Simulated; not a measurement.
## Point defects in Sn

The parent structure is a 16-atom supercell of Sn in the diamond structure (space group Fd-3m, No. 227; a = 6.655 Å) at its relaxed geometry.

One neutral defect a cell, atoms relaxed at fixed cell.

Level of theory: DFT with PBE, PAW potentials and a 420 eV plane-wave cutoff, without spin-orbit coupling.

```tsv
change	largest displacement of a host atom from its site in the perfect cell	pressure
perfect supercell	–	0.0 GPa
Cd on a Sn site	0.06 Å	-0.2 GPa
Sn vacancy, symmetric start	0.12 Å	-0.9 GPa
Sb on a Sn site	0.06 Å	0.6 GPa
H interstitial (started 2.88 Å from the nearest host atom), symmetric start	0.05 Å	-0.1 GPa
Ge on a Sn site	0.10 Å	-0.8 GPa
```

The cell is small, so the values are those of an ordered compound at a high defect concentration; dilute-limit values will differ. Defects with a symmetric start kept the site's symmetry and may sit on a saddle; the others started slightly shaken. The final runs are not spin-polarised.
